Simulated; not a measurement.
A structure of hcp Sc (0 0 1) on silicon (1 1 1) (film strained to the substrate, faces as cut) off equilibrium:

```xyz
46
Lattice="6.6994 0.0000 -0.0429 -3.3497 5.8018 -0.0390 -1.2857 1.6582 24.9300" Properties=species:S:1:pos:R:3 pbc="T T T"
Si    -3.1951     5.1222     1.9444
Si     3.4979     1.2552     1.3860
Si     0.1643     3.1852     1.4079
Si    -2.1878     3.3922     0.8688
Si     1.5069     5.1169     0.8197
Si     1.1359     1.0307     0.8636
Si    -0.9483     1.3666     4.8302
Si     2.4048     3.2037     4.7919
Si    -0.8615     5.1878     4.7892
Si    -3.1555     5.1808     4.2512
Si     3.5390     1.3072     3.9111
Si     0.1917     3.2385     3.9212
Si    -1.9971     3.3241     7.9800
Si     1.3608     5.2263     7.9397
Si     1.3289     1.3670     7.9809
Si    -0.9057     1.3743     7.2047
Si     2.4522     3.2765     7.1643
Si    -0.8738     5.2336     7.1634
Si    -3.0839     5.2934    11.2332
Si     3.6106     1.4198    10.8931
Si     0.2633     3.3620    11.2231
Si    -1.9497     3.3968    10.3524
Si     1.4034     5.2340    10.3142
Si     1.3166     1.4128    10.3551
Si    -1.0518     1.4837    14.3246
Si     2.6429     3.2083    14.2756
Si    -0.6808     5.5699    14.2807
Si    -3.0428     5.3454    13.7583
Si     3.6502     1.4784    13.1999
Si     0.2908     3.4154    13.7364
Sc    -1.5267     4.1211    16.1138
Sc     0.7011     1.5721    16.1035
Sc     1.8353     4.7830    16.0406
Sc     3.6701     1.5367    16.1810
Sc     0.3983     3.6351    18.6941
Sc    -1.2845     6.3682    18.7503
Sc     3.6122     3.5617    18.7334
Sc     2.1301     6.6061    18.6880
Sc    -1.2289     4.6237    21.3803
Sc     0.4539     1.8906    21.3240
Sc     2.2566     4.6971    21.2981
Sc     3.7387     1.6527    21.3435
Sc     0.6962     4.1377    23.9606
Sc    -1.5317     6.6867    23.9709
Sc     4.0335     3.4758    23.9908
Sc     2.1987     6.7221    23.8504
```

The numbers are results of PBE (plane waves to 420 eV, PAW), not measurements. Spin–orbit coupling is left out; the runs are not spin-polarised. Its k-point mesh 5×5×1, Fermi–Dirac width 0.05 eV.

Q: What forces act on the atoms (eV/Å, in the order given), and what is the pressure?

A: 
```tsv
atom	Fx	Fy	Fz
Si1	-0.012	-0.023	0.726
Si2	0.024	-0.010	0.476
Si3	-0.032	0.004	0.330
Si4	-0.116	0.240	0.502
Si5	0.318	0.033	0.535
Si6	-0.137	-0.305	0.545
Si7	-0.018	-0.074	-0.121
Si8	0.053	0.022	-0.110
Si9	-0.048	0.033	-0.125
Si10	-0.014	-0.030	-0.014
Si11	-0.005	-0.001	-0.478
Si12	0.016	0.023	-0.418
Si13	0.006	0.057	0.004
Si14	0.044	-0.050	0.008
Si15	-0.059	-0.030	0.006
Si16	-0.044	0.050	-0.008
Si17	-0.006	-0.057	-0.004
Si18	0.059	0.030	-0.006
Si19	0.005	0.001	0.478
Si20	0.014	0.030	0.014
Si21	-0.016	-0.023	0.418
Si22	-0.053	-0.022	0.110
Si23	0.018	0.074	0.121
Si24	0.048	-0.033	0.125
Si25	-0.318	-0.033	-0.535
Si26	0.116	-0.240	-0.502
Si27	0.137	0.305	-0.545
Si28	-0.024	0.010	-0.476
Si29	0.012	0.023	-0.726
Si30	0.032	-0.004	-0.330
Sc31	0.010	-0.146	0.343
Sc32	0.190	0.082	0.334
Sc33	-0.126	0.076	0.370
Sc34	-0.006	-0.028	0.741
Sc35	0.033	-0.006	-0.075
Sc36	0.003	0.193	0.068
Sc37	0.169	-0.018	0.103
Sc38	-0.086	-0.102	0.128
Sc39	-0.033	0.006	0.075
Sc40	-0.003	-0.193	-0.068
Sc41	-0.169	0.018	-0.103
Sc42	0.086	0.102	-0.128
Sc43	-0.010	0.146	-0.343
Sc44	-0.190	-0.082	-0.334
Sc45	0.126	-0.076	-0.370
Sc46	0.006	0.028	-0.741
```

Pressure: 0.62 GPa.
